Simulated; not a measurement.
CdO in the rock salt type, held in plane at the (001) lattices named and relaxed along the normal at PBE; compressive side. Left out are strains over 5 %, unequal in-plane strains and gaps under 0.1 eV.

Values marked by level come from PBE (plane waves to 420 eV, PAW); HSE06 (plane waves to 420 eV, PAW). Geometries and values that name no level are of the first. No spin–orbit coupling; PBE gaps are too small against experiment. HSE06 ran on meshes of its own (6×6×4); its edges and gaps are taken over the mesh and over extra points off it, mostly where PBE has its edges.

```csv
in-plane lattice of,in-plane strain (%),HSE06 gap (eV)
ZrN,-3.590,0.68
HfC,-2.430,0.71
CdO -2 %,-2.000,0.73
CaO -3 %,-1.710,0.74
ZrC,-1.230,0.75
```

Does y = a + b x describe these rows, with x the second column and y the third?

Yes, to within rounding: the gap rises steadily from 0.68 to 0.75 eV as the compression eases. The values span 0.07 eV only, too little against rounding to tell a line from a gentle curve.
